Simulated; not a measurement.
The reference is BP (space group P6_422, No. 181; a = 3.260 Å, c = 6.940 Å; a hypothetical phase, not in the database extracts checked).

The values are results of PBEsol (plane waves to 420 eV, PAW, scalar-relativistic without spin-orbit coupling), not measurements.

Base values:

The lattice parameter a is 3.260 Å and the c/a ratio is 2.129.

It is then changed as follows: a hydrostatic pressure of 0.3 GPa.

Question: What does the calculation give for the lattice parameter a after the change?

Answer: The lattice parameter a hardly moves (3.260 Å against 3.258 Å).

Question: Estimate the effect on the c/a ratio.

Answer: The c/a ratio is still 2.129.

A case with no gap was solved on a k-mesh chosen for an insulator, which is coarse for it. Load acts through the strain it causes; cell and atoms are relaxed under it. Whether these cells are dynamically stable was not tested. The base started in P3_121 and relaxed to P6_422 at this level. All final runs are without spin polarisation.

The program is a code for electronic structure.
